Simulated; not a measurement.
BN, response to strain

Consider BN (space group P6_3/mmc, No. 194; a = 2.5064 Å, c = 6.6147 Å; layered, stacked along the Cartesian z axis). Axes: x lies along a and z along c of the hexagonal cell.

Strains are applied to the cell and any free atomic positions relax.

Level of theory: PBE-D3(BJ), scalar-relativistic without spin-orbit coupling.

Notes on the quantities. energy relative to the base: free energy F.

```csv
uniaxial strain ε_xx (%),energy relative to the base (meV/atom)
-3,23.4
-2.4,14.8
-1.8,8.3
-1.2,3.6
-0.6,?
0,0.0
```

### Question
Fit ΔE = Aε² + Bε³ (ε in %) to the rows shown and predict the withheld row.

### Answer
Least squares on the printed values gives A = 2.47 and B = -0.043 meV/atom (largest residual 0.0 meV/atom); this predicts 0.9 meV/atom, and the run gives 0.9 meV/atom, in agreement.

Stability against distortions was not tested.
